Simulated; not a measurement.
A computed series for WC: response to strain

The reference is WC (space group P-6m2, No. 187; a = 2.9225 Å, c = 2.8462 Å; relaxed with 0.1 eV smearing). Axes: x lies along a and z along c of the hexagonal cell.

Strains are applied to the cell and any free atomic positions relax.

Level of theory: Kohn–Sham DFT with the PBE functional, run with PAW and 420 eV plane waves, without spin-orbit coupling.

Notes on the quantities. energy relative to the base: free energy F; pressure: mean of the normal stresses, compression positive.

| case | energy relative to the base | pressure | volume per atom |
|---|---|---|---|
| base | 0 meV/atom | 0.0 GPa | 10.53 Å³ |
| uniaxial strain ε_xx = −3.00 % | +22 meV/atom | 12.0 GPa | 10.21 Å³ |
| uniaxial strain ε_xx = −2.00 % | +9.7 meV/atom | 7.8 GPa | 10.32 Å³ |
| uniaxial strain ε_xx = −1.50 % | +5.4 meV/atom | 5.7 GPa | 10.37 Å³ |
| uniaxial strain ε_xx = −1.00 % | +2.4 meV/atom | 3.8 GPa | 10.42 Å³ |
| uniaxial strain ε_xx = −0.50 % | +0.6 meV/atom | 1.9 GPa | 10.47 Å³ |
| uniaxial strain ε_xx = +0.50 % | +0.6 meV/atom | -1.8 GPa | 10.58 Å³ |
| uniaxial strain ε_xx = +1.00 % | +2.2 meV/atom | -3.5 GPa | 10.63 Å³ |
| uniaxial strain ε_xx = +1.50 % | +5.0 meV/atom | -5.2 GPa | 10.68 Å³ |
| uniaxial strain ε_xx = +2.50 % | (withheld) | (withheld) | 10.79 Å³ |

### Question
Fill in the withheld entries from the trend.

### Answer

- uniaxial strain ε_xx = +2.50 %, energy relative to the base: +14 meV/atom
- uniaxial strain ε_xx = +2.50 %, pressure: -8.4 GPa

No phonon test of stability was made. The final runs are not spin-polarised.
